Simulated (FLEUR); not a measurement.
Input and output of a self-consistent single point for BeSe (F-43m, 2 atoms in the cell) (FLEUR).

Method of the run: PBE, all-electron FLAPW (FLEUR), scalar-relativistic valence in FLEUR.

The change in words: lattice scaled by 0.98; kpt_div: 4 4 4 → 5 5 5; kpt_gamma: true → false. Reference geometry:
```yaml
crystal:
  lattice:
    - [0.00000, 2.55715, 2.55715]
    - [2.55715, 0.00000, 2.55715]
    - [2.55715, 2.55715, 0.00000]
  atoms:
    - { symbol: Be, position: [0.00000, 0.00000, 0.00000] }
    - { symbol: Se, position: [0.25000, 0.25000, 0.25000] }
```

Reference input (self-consistent single point, DFT, PBE, all-electron FLAPW (FLEUR), scalar-relativistic valence): Kmax = 4.4 1/bohr; GmaxXC = 17.6 1/bohr; xcFunctional = pbe; jspins = 1; l_soc = F; mode = hist; fermiSmearingEnergy = 0.00073499 Htr; mesh (inpgen div1-3) = 4 4 4; inpgen gamma flag = true; Gmax = 17.6 1/bohr; numbands = 0; maxIterBroyd = 15. This run's input differs from it in these lines:

```diff
@@ -6,3 +6,3 @@
 0.7071067812 0.7071067812 -0.0000000000
-6.8339228079
+6.6972443518
 1.0 1.0 1.0
@@ -14,3 +14,3 @@
 &comp jspins=1 /
-&kpt div1=4 div2=4 div3=4 gamma=t /
+&kpt div1=5 div2=5 div3=5 /
 &end /
@@ -43,5 +43,5 @@
          <bravaisMatrix>
-            <row-1>    0.0000000000000000     4.8323131596634346     4.8323131596634346</row-1>
-            <row-2>    4.8323131596634346     0.0000000000000000     4.8323131596634346</row-2>
-            <row-3>    4.8323131596634346     4.8323131596634346     0.0000000000000000</row-3>
+            <row-1>    0.0000000000000000     4.7356668965111792     4.7356668965111792</row-1>
+            <row-2>    4.7356668965111792     0.0000000000000000     4.7356668965111792</row-2>
+            <row-3>    4.7356668965111792     4.7356668965111792     0.0000000000000000</row-3>
          </bravaisMatrix>
```

Output, abridged:

```
 Iteration:     1   Distance:       8.16681145 me/bohr^3
 Iteration:     2   Distance:       7.70027221 me/bohr^3
 Iteration:     3   Distance:       0.98196648 me/bohr^3
 Iteration:     4   Distance:       0.59036967 me/bohr^3
 Iteration:     5   Distance:       0.24453325 me/bohr^3
   [... 4 lines left out ...]
 Iteration:    10   Distance:       0.00218868 me/bohr^3
 Iteration:    11   Distance:       0.00018884 me/bohr^3
 Iteration:    12   Distance:       0.00025214 me/bohr^3
 Iteration:    13   Distance:       0.00000957 me/bohr^3
 Run finished successfully
 Stop message:
   Structural relaxation: Done

[file out, last iteration]
             iter=     14
[...]
          total density-effective poten   -3.9145724272E+03
          total charge density-energy d   -9.1013643229E+01
 Updated energy parameters for spin:           1
[...]
 fermi energy and band-weighting factors:

[...]
FERMIE:
          first approx. to ef    (T=0)  :   0.225630 htr   (energy of the highest occ. eigenvalue)
          number of occ. states  (T=0)  :        126
          first approx. to seigv (T=0)  : -14.771885 htr
          sum of weights of occ. states :   9.000000
          sum of semicore charge        :   0.000000 e
FERHIS:  Fermi-Energy by histogram:
          bandgap                     :   0.104949 htr
   [... lines left out ...]
          charge neutrality (T=0)     :   0.000000    (zero if the highest occ. eigenvalue is "entirely" occupied)
 Direct bandgap for spin            1 :   0.18693526033178123       Htr
 ---->    free energy=                     -2445.0583465598 htr
   [... lines left out ...]
      extrapolation for T->0
 ---->    total electron energy=           -2445.0583465598 htr
 ***** TOTAL FORCES ON ATOMS *****
 TOTAL FORCE FOR ATOM TYPE=  1  X=  0.000   Y=  0.000   Z=  0.000
                       FX_TOT= 0.000000 FY_TOT= 0.000000 FZ_TOT= 0.000000
 TOTAL FORCE FOR ATOM TYPE=  2  X=  2.368   Y=  2.368   Z=  2.368
                       FX_TOT= 0.000000 FY_TOT= 0.000000 FZ_TOT= 0.000000
 Structural relaxation: Done
```

The run converged in 13 iterations. FLEUR gives forces in its relaxation mode, with a further iteration, so its stop message speaks of a relaxation. Against the reference run the free energy rises by 19.4 meV/atom and the gap on the mesh goes from 2.711 to 2.856 eV.

The starting cell has typed, rounded lattice constants, without a prior relaxation at this level. Its lattice was rescaled by up to half a per cent. For this run, on top of that: lattice scaled by 0.98. Values depend on the basis (sphere radii, cutoffs, local orbitals), which need not be converged. Another mesh or the band path of this cell gives a smaller gap, so this value is not converged in the mesh.
